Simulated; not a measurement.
The parent structure is HgSe in the zinc blende structure (space group F-43m, No. 216; a = 6.133 Å).

It is then changed as follows: full substitution Hg → Cd, then cell and atoms are relaxed.

Levels (PAW): PBEsol (420 eV, spin-orbit coupling left out); r2SCAN (500 eV, no spin-orbit coupling); HSE06 (420 eV, no spin-orbit coupling).

At the geometry relaxed with PBEsol, these levels gave the following band gaps, in shuffled order: (a) 1.55 eV, (b) 0.48 eV, (c) 1.10 eV.

**Question.** Match each gap to its level.

**Answer.** (a) HSE06; (b) PBEsol; (c) r2SCAN.

Single points use the geometry relaxed with PBEsol. No phonon test of stability was made. All final runs are without spin polarisation.
